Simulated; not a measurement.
Worked example: dielectric-response calculation of ZnTe (F-43m, 2 atoms in the cell).

Method: PBE, harder PAW files (source: dft) (plane waves).

```xyz
2
Lattice="0.0000 3.0846 3.0846 3.0846 0.0000 3.0846 3.0846 3.0846 0.0000" Properties=species:S:1:pos:R:3 pbc="T T T"
Zn     3.0846     3.0846     3.0846
Te     1.5423     1.5423     1.5423
```

Reference input (self-consistent single point, DFT, PBE, plane waves, harder PAW files (source: dft)): basis.ecutwfc = 660 eV; kpoints.mp_grid.grid = 9 9 9; hamiltonian.xc = pbe; hamiltonian.pseudopotentials = {kind: paw, source: dft}; scf.occupations.method = fixed. This run's input differs from it in these lines:

Input:
```diff
@@ -12,3 +12,3 @@
   mp_grid:
-    grid: [9, 9, 9]
+    grid: [8, 8, 8]
 hamiltonian:
@@ -21,6 +21,3 @@
     method: fixed
-output:
-  forces: true
-  eigenvalues: true
-  stress: true
+dielectric: {}
```

Output, abridged:

```
SCF iter   1: F=—  HF=-14466.635391 eV  |F-HF|=—  |Δ(HF+E_count)|=         —  Δρ=4.23e-2  dr2=6.45e-1  ethr=3.10e-3  ⟨swp⟩=4.9  Hψ=7941  notcnv=0  defer=162
all-band conjugate gradients solve this SCF's bands
preconditioner: auto → none
SCF iter   2: F=—  HF=-14466.542082 eV  |F-HF|=—  |Δ(HF+E_count)|=   9.33e-2  Δρ=2.57e-2  dr2=2.36e-1  ethr=1.79e-3  ⟨swp⟩=3.0  Hψ=5287  notcnv=0  defer=182
   [... lines left out ...]
SCF iter   7: F=—  HF=-14466.459600 eV  |F-HF|=—  |Δ(HF+E_count)|=   6.77e-6  Δρ=7.61e-6  dr2=3.38e-8  ethr=1.54e-8  ⟨swp⟩=2.0  Hψ=2867  notcnv=0  defer=152
SCF iter   8: F=—  HF=-14466.459598 eV  |F-HF|=—  |Δ(HF+E_count)|=   1.47e-6  Δρ=2.70e-6  dr2=2.30e-9  ethr=9.39e-11  ⟨swp⟩=3.1  Hψ=4713  notcnv=0  defer=146
SCF iter   9: F=—  HF=-14466.459598 eV  |F-HF|=—  |Δ(HF+E_count)|=   1.38e-9  Δρ=7.79e-7  dr2=2.24e-10  ethr=6.39e-12  ⟨swp⟩=2.0  Hψ=3478  notcnv=0  defer=146
SCF iter  10: F=-14466.459598 eV  HF=-14466.459598 eV  |F-HF|=3.64e-12  |Δ(HF+E_count)|=  1.02e-10  Δρ=4.67e-8  dr2=9.01e-13  ethr=1.00e-12  ⟨swp⟩=6.5  Hψ=9022  notcnv=0
SCF 1 converged in 10 iterations: F = -14466.459598 eV  dr2 = 9.01e-13
DFPT response loops at Γ: preconditioner auto → none (the input reference at scf.mixing.eps_inf says where Resta's filter doesn't serve); β = 0.50 …
── the response to a field inside a basis, on 10×10×10 k-points: an SCF that follows is theirs, and a resumed run solves both again ──
Crystal: 2 atoms, lattice volume = 58.701 Å³
Bands: 19, of which v1, the nominal top of the filled ones, is band 18 counted from 1 (17 counted from 0)
k-points: 110
Initial density: handed on by an earlier stage of this run
Initial wavefunctions: pseudopotential atomic-orbital guess (no wavefunctions were taken with the density)
Eigensolver: Dense (110 Hₖ)
   [... lines left out ...]
Free energy (F): -14466.459598 eV
Fermi energy:    7.680062 eV
   [... lines left out ...]
        -0.00000    0.00000    2.08515
    site 1:
        -2.08515    0.00000   -0.00000
        -0.00000   -2.08515   -0.00000
         0.00000   -0.00000   -2.08515
  Z* charge neutrality: 1.373e-3 e pre-enforcement
  solved inside a basis spanned on kpoints, on 10×10×10 k-points transformed towards the longest dipole …
```

The ground state converged in 10 iterations; a second SCF, for the response's own k-point mesh, took 3 more.

Summary of the result:
Free energy E − TS (on the zero of these files): -14466.4596 eV
Top of the valence band (on the code's own zero): 7.68 eV
Gap on the k-point mesh: 1.10 eV
ε∞ on the response's 10×10×10 k-point mesh, which may be far from converged in small-gap cells (xx, yy, zz): 9.04, 9.04, 9.04
Born charges at this mesh (mean of the diagonal, e): Zn 2.09, Te -2.09

The starting cell comes from a database of computed structures (which also holds hypothetical and non-ambient phases and stackings), without a prior relaxation at this level. Its lattice was rescaled by a random factor within 2.5 % of one. Spin-orbit coupling is off.

Cost on one core of a shared machine: roughly 3 min.
